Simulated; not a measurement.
## Rock-salt BP (model structure)

Method: PBE-D3(BJ) (PAW).

Run with plane-wave cutoff 500 eV, 16×16×16 k mesh, Fermi–Dirac smearing 0.05 eV, scalar-relativistic PAW data made under PBE.

Cell (relaxed at this level):

```xyz
2
Lattice="0.0000 2.1337 2.1337 2.1337 0.0000 2.1337 2.1337 2.1337 0.0000" Properties=species:S:1:pos:R:3 pbc="T T T"
B      0.0000     0.0000     0.0000
P      2.1337     2.1337     2.1337
```

```
Item      Result
--------  ------
band gap    none
```

Note: the cell keeps the symmetry of its start, so it can be a saddle point.

The computed numbers hold no vibrational or temperature effects.

A model structure was made by putting elements into a prototype or built by hand; it is no filed structure, need not be a known phase, and can be a saddle point held by its symmetry.
